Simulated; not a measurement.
Starting structure for N on the 1x1 (0001) surface of hcp Co, ferromagnetic, one in a 2x2 cell, started at the site 'hollow Co-Co-Co over Co at depth 2.0 Å'.

```
CELL_PARAMETERS angstrom
      4.98583     0.00000     0.00000
     -2.49292     4.31786     0.00000
      0.00000     0.00000    25.50000
ATOMIC_POSITIONS crystal
  Co 0.33333 0.16667 0.38286
  Co 0.33333 0.66667 0.38286
  Co 0.83333 0.16667 0.38286
  Co 0.83333 0.66667 0.38286
  Co 0.16667 0.33333 0.45946
  Co 0.16667 0.83333 0.45946
  Co 0.66667 0.33333 0.45946
  Co 0.66667 0.83333 0.45946
  Co 0.33333 0.16667 0.54054
  Co 0.33333 0.66667 0.54054
  Co 0.83333 0.16667 0.54054
  Co 0.83333 0.66667 0.54054
  Co 0.16667 0.33333 0.61714
  Co 0.16667 0.83333 0.61714
  Co 0.66667 0.33333 0.61714
  Co 0.66667 0.83333 0.61714
  N  0.33333 0.16667 0.67283
```

These are PBE (plane waves to 420 eV, PAW) values and carry that method's errors.

Model: 17-atom slab, 6.0 Å thick at the start under the adsorbate (thin: gaps and levels are the slab's own), 7x7x1 mesh, Fermi-Dirac 0.1 eV, dipole correction, 8 atoms held, the rest relaxed; symmetry of the start imposed; spin-polarised, no spin-orbit, no U, no dispersion correction. Held atoms (counted from 1): 1, 2, 3, 4, 5, 6, 7, 8.

Task: Which atoms move most when this structure relaxes, how far, and what energy is gained?

Result: the energy falls by 1.19 eV. The run ends with a moment of 24.8 μB a cell. At the end it is bonded to 3 Co. In PBE it is, or lies within 0.03 eV of, the lowest of the starts that converged. Moves over a fifth of the largest (Å, atoms counted from 1):

```csv
atom,Δx,Δy,Δz
N17,0.00,0.00,-0.42
```

Path of the relaxation:

| step | E − E_final (eV) | largest force component (eV/Å) |
|---|---|---|
| 1 | 1.187 | 4.631 |
| 2 | 0.530 | 3.446 |
| 3 | 0.029 | 0.370 |
| 4 | 0.004 | 0.149 |
| 5 | 0.000 | 0.022 |
| 6 | 0.000 | 0.022 |
